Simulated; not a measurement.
A structure of ZrS2 on ZrS2 (ZrS2 octahedral (1T); facing S atop S, which symmetry holds and which is mostly a maximum against sliding) off equilibrium:

```xyz
6
Lattice="3.6489 0.0000 0.0000 -1.8245 3.1601 0.0000 0.0000 0.0000 27.1000" Properties=species:S:1:pos:R:3 pbc="T T T"
S      1.8245     1.0534     9.0000
Zr     0.0000     0.0000    10.4500
S      0.0000     2.1067    11.9000
S      0.0000     2.1067    15.2000
Zr     1.8245     1.0534    16.6500
S      0.0000     0.0000    18.1000
```

Calculation: PBE+D3(BJ) (plane waves to 420 eV, PAW). Spin–orbit coupling is left out. Its k-point mesh 9×9×1, Fermi–Dirac width 0.01 eV. A dipole correction is on.

Problem. What forces act on the atoms (eV/Å, in the order given)?

Solution. 
```json
[
 {"atom": "S1", "Fx": "0.000", "Fy": "0.000", "Fz": "-0.090"},
 {"atom": "Zr2", "Fx": "0.000", "Fy": "0.000", "Fz": "0.043"},
 {"atom": "S3", "Fx": "0.000", "Fy": "0.000", "Fz": "0.021"},
 {"atom": "S4", "Fx": "0.000", "Fy": "0.000", "Fz": "-0.021"},
 {"atom": "Zr5", "Fx": "0.000", "Fy": "0.000", "Fz": "-0.043"},
 {"atom": "S6", "Fx": "0.000", "Fy": "0.000", "Fz": "0.090"}
]
```
